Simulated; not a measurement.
## Response to strain in ZnSiP2

The parent structure is ZnSiP₂ in the chalcopyrite structure (space group I-42d, No. 122; a = 5.3531 Å, c = 10.4452 Å). Axes: x, y, z lie along a, b, c of the conventional cell.

Strains are applied to the cell and any free atomic positions relax.

All numbers come from PBEsol (plane waves to 420 eV, PAW, no spin-orbit coupling).

Notes on the quantities. energy relative to the base: free energy F; pressure: mean of the normal stresses, compression positive.

| variant | energy relative to the base | pressure | band gap | electron mass | shortest interatomic distance |
|---|---|---|---|---|---|
| base | 0 meV/atom | 0.00 GPa | 1.16 eV | 1.4 mₑ along c, 0.25 mₑ across (at Γ) | 2.255 Å |
| uniaxial strain ε_zz = −3.00 % | +7.6 meV/atom | 3.01 GPa | 0.87 eV | 1.5 mₑ along z, 0.25 mₑ across (at Γ) | 2.233 Å |
| uniaxial strain ε_zz = −2.25 % | +4.3 meV/atom | 2.22 GPa | 0.94 eV | 1.5 mₑ along z, 0.25 mₑ across (at Γ) | 2.239 Å |
| uniaxial strain ε_zz = −1.50 % | +1.9 meV/atom | 1.45 GPa | 1.02 eV | 1.5 mₑ along z, 0.25 mₑ across (at Γ) | 2.244 Å |
| uniaxial strain ε_zz = −0.75 % | +0.5 meV/atom | 0.72 GPa | 1.09 eV | 1.4 mₑ along z, 0.25 mₑ across (at Γ) | 2.249 Å |

Effective masses come from finite differences of ±0.01 Å⁻¹. Gaps are Kohn–Sham eigenvalue differences; semilocal functionals usually give less than the measured gap. Whether these cells are dynamically stable was not tested.

The program is a quantum-chemistry and plane-wave code.
